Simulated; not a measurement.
Take TiB$_{2}$ (space group P6/mmm, No. 191; relaxed with 0.1 eV smearing) as the base.

```
TiB2
1.0
    3.03238     0.00000     0.00000
   -1.51619     2.62612     0.00000
    0.00000     0.00000     3.22383
Ti B
1 2
Direct
  0.00000   0.00000   0.00000
  0.66667   0.33333   0.50000
  0.33333   0.66667   0.50000
```

Cartesian axes are those of the cell as printed.

The values are results of PBE (PAW, no spin-orbit coupling), not measurements.

Strains are applied to the cell and any free atomic positions relax.

One change was made to it. Results:

The pressure (mean of the normal stresses, compression positive) goes from zero to 7.4 GPa; the energy increases by 11 meV/atom.

Problem. Which change produced these results?
A) uniaxial strain ε_xx = −2.50 %
B) uniaxial strain ε_xx = −2.00 %
C) uniaxial strain ε_xx = −1.50 %

Solution. A, uniaxial strain ε_xx = −2.50 %. For comparison, the energy relative to the base in the other runs: uniaxial strain ε_xx = −1.50 % gives +4.0 meV/atom; uniaxial strain ε_xx = −2.00 % gives +7.2 meV/atom.

Stability against distortions was not tested. All final runs are without spin polarisation.
